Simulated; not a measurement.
A structure of PbS0.5Se0.5 (rock salt type, (001) cell of 16 atoms) strained to PbS (held in plane at the lattice of PbS; the alloy is one fixed pattern in a 16-atom cell, repeated, and so ordered) off equilibrium:

```
CELL_PARAMETERS angstrom
      8.49879     0.00000     0.00000
      0.00000     8.49879     0.00000
      0.00000     0.00000     6.18393
ATOMIC_POSITIONS crystal
  Pb 0.00000 0.00000 0.00000
  Pb 0.00000 0.50000 0.00000
  Pb 0.50000 0.00000 0.00000
  Pb 0.50000 0.50000 0.00000
  S  0.25000 0.25000 0.00000
  Se 0.25000 0.75000 0.00000
  S  0.75000 0.25000 0.00000
  Se 0.75000 0.75000 0.00000
  Pb 0.25000 0.25000 0.50000
  Pb 0.25000 0.75000 0.50000
  Pb 0.75000 0.25000 0.50000
  Pb 0.75000 0.75000 0.50000
  Se 0.00000 0.00000 0.50000
  Se 0.00000 0.50000 0.50000
  S  0.50000 0.00000 0.50000
  S  0.50000 0.50000 0.50000
```

Level of theory: PBE (plane waves to 420 eV, PAW). Scalar-relativistic, without spin–orbit coupling. Its k-point mesh 4×4×5, Fermi–Dirac width 0.01 eV.

What forces act on the atoms (eV/Å, in the order given), and what is the pressure?


| atom | Fx | Fy | Fz |
|---|---|---|---|
| Pb1 | 0.000 | 0.446 | 0.000 |
| Pb2 | 0.000 | -0.446 | 0.000 |
| Pb3 | 0.000 | 0.452 | 0.000 |
| Pb4 | 0.000 | -0.452 | 0.000 |
| S5 | -0.006 | 0.000 | 0.000 |
| Se6 | -0.002 | 0.000 | 0.000 |
| S7 | 0.006 | 0.000 | 0.000 |
| Se8 | 0.002 | 0.000 | 0.000 |
| Pb9 | 0.452 | 0.000 | 0.000 |
| Pb10 | 0.446 | 0.000 | 0.000 |
| Pb11 | -0.452 | 0.000 | 0.000 |
| Pb12 | -0.446 | 0.000 | 0.000 |
| Se13 | 0.000 | -0.002 | 0.000 |
| Se14 | 0.000 | 0.002 | 0.000 |
| S15 | 0.000 | -0.006 | 0.000 |
| S16 | 0.000 | 0.006 | 0.000 |

Pressure: 1.43 GPa.
